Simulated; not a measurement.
**What x(Se) = 0.5, 4 atoms, P-4m2 does to hypothetical zinc blende HgO**

Start from HgO in the zinc blende structure (space group F-43m, No. 216; a = 5.196 Å; a hypothetical phase, not in the database extracts checked).

The other end (x = 1) is HgSe in the zinc blende structure (space group F-43m, No. 216): 28.84 Å³/atom, gap zero.

One thing is altered: Se replaces 50.0 % of the O, ordered in a cell of 4 atoms (starting symmetry P-4m2) and fully relaxed.

Computed with PBEsol/PAW, scalar-relativistic without spin-orbit coupling, earlier PAW set. Settings: 12×12×9 k-points, 0.05 eV Fermi–Dirac smearing, for the changed cell.

```json
[
 {"quantity": "volume per atom", "base": "17.54 Å³", "changed": "22.49 Å³", "shift": "+4.95 Å³"},
 {"quantity": "density", "base": "10.25 g/cm³", "changed": "9.16 g/cm³", "shift": "-1.096 g/cm³"},
 {"quantity": "shortest interatomic distance", "base": "2.250 Å", "changed": "2.294 Å", "shift": "+0.044 Å"},
 {"quantity": "band gap", "base": "zero", "changed": "zero", "shift": "–"},
 {"quantity": "mixing energy (to 0.01 eV only: unlike meshes or grids)", "base": "–", "changed": "+0.05 eV/atom", "shift": "–"},
 {"quantity": "deviation of the volume from the linear (Vegard-type) interpolation", "base": "–", "changed": "-3.0 %", "shift": "–"},
 {"quantity": "mean first-shell distances", "base": "–", "changed": "O–Hg 2.294 Å (end compound 2.250 Å), Se–Hg 2.620 Å (end compound 2.656 Å)", "shift": "–"}
]
```

These are small ordered cells, not random alloys; other orderings at the same x differ. Spin-orbit coupling, missing from the scalar runs, can matter with Hg. Stability against distortions was not tested. All final runs are without spin polarisation. A zero or small gap of Hg2SeO, HgO and HgSe can be the functional's error rather than a property of the material.
